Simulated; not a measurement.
**A computed series for Rh: response to strain**

Start from Rh in the fcc (Cu type) structure (space group Fm-3m, No. 225; a = 3.782 Å; relaxed with 0.1 eV smearing).

Strains are applied to the cell and any free atomic positions relax.

All numbers come from PBEsol, no spin-orbit coupling.

Candidates:
(a) isotropic strain −1.00 %
(b) isotropic strain +2.50 %
(c) isotropic strain −0.50 %
(d) isotropic strain +1.50 %
(e) isotropic strain −2.00 %

Notes on the quantities. energy relative to the base: free energy F.

Order them by energy relative to the base, lowest first.

(c) isotropic strain −0.50 % (+2.8 meV/atom), (a) isotropic strain −1.00 % (+12 meV/atom), (d) isotropic strain +1.50 % (+24 meV/atom), (e) isotropic strain −2.00 % (+48 meV/atom), (b) isotropic strain +2.50 % (+63 meV/atom)

No phonon test of stability was made. The final runs are not spin-polarised. Rh lies near a magnetic instability that expansion can trigger; it was not tested.
